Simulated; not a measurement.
Results of PBE (plane waves, PAW) for FeGe (model structure, from the WC type, P-6m2, No. 187).

Numerical settings: plane-wave cutoff 500 eV, 18×18×12 k mesh (along the axes of the cell as run), Fermi–Dirac smearing 0.05 eV, spin-polarised with parallel moments, scalar-relativistic PAW data made under PBE.

Cell (relaxed at this level):

Space group P-6m2 (No. 187); a = b = 2.9877 Å, c = 3.4921 Å, α = β = 90.00°, γ = 120.00°

| atom | site | symmetry | x | y | z |
|---|---|---|---|---|---|
| Fe | 1a | -6m2 | 0.0000 | 0.0000 | 0.0000 |
| Ge | 1f | -6m2 | 0.6667 | 0.3333 | 0.5000 |

### Question
Estimate the magnetic moment (largest site, within a sphere) that the calculation returns.

### Answer

magnetic moment (largest site, within a sphere): 1.69 μB

The run finds no gap.

Note: the magnetic order was assumed, not searched for or taken from measurement; the cell keeps the symmetry of its start, so it can be a saddle point.

Moments are spin moments.

Computed values are for the static lattice.

A model structure was made by putting elements into a prototype or built by hand; it is no filed structure, need not be a known phase, and can be a saddle point held by its symmetry.
